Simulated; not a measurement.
N on the 1x1 (0001) surface of hexagonal WC (cut with top plane W), one in a 2x2 cell, energies for each (29.6 Å²). Energies are against ½ N2(g), without zero-point or thermal terms; each row is named by its start.

Host crystal: hexagonal WC, a metal or without a clear band gap (PBE).

The numbers are results of PBE (plane waves to 420 eV, PAW), not measurements.

Set-up: 29 atoms, 8.4 Å thick at the start under the adsorbate (thin: gaps and levels are the slab's own); mesh 6x6x1; 0.1 eV smearing; dipole correction on; 12 atoms held, the rest relaxed; each run with such symmetry as its start has; spin where the adsorbate may keep a moment, no spin-orbit, no U, no dispersion correction.

A negative adsorption energy means that the adsorbate is more stable on the surface than in its reference. Starts that drift may end in the same place. Heights count from the host atoms within 0.3 Å of the top one.

```
starting site            E_ads (eV)  height (Å)  nearest host atom (Å)  bonded to  Δ work function (eV)  lateral drift (Å)  moment (μB)
-----------------------  ----------  ----------  ---------------------  ---------  --------------------  -----------------  -----------
top W                          1.38        1.91                 W 1.80          W                     …                0.0          0.0
over C at depth 1.4 Å         -1.94        1.15                 W 2.02        3 W                  0.36                0.0            –
hollow W-W-W                      …        1.15                 W 2.02        3 W                  0.05                0.0            –
bridge W-W (span 2.9 Å)       -1.94        1.15                 W 2.02        3 W                  0.36                0.8            –
```

Problem. Some entries are withheld; supply them.

Solution. 
- top W, Δ work function (eV): 1.42
- hollow W-W-W, E_ads (eV): -0.94
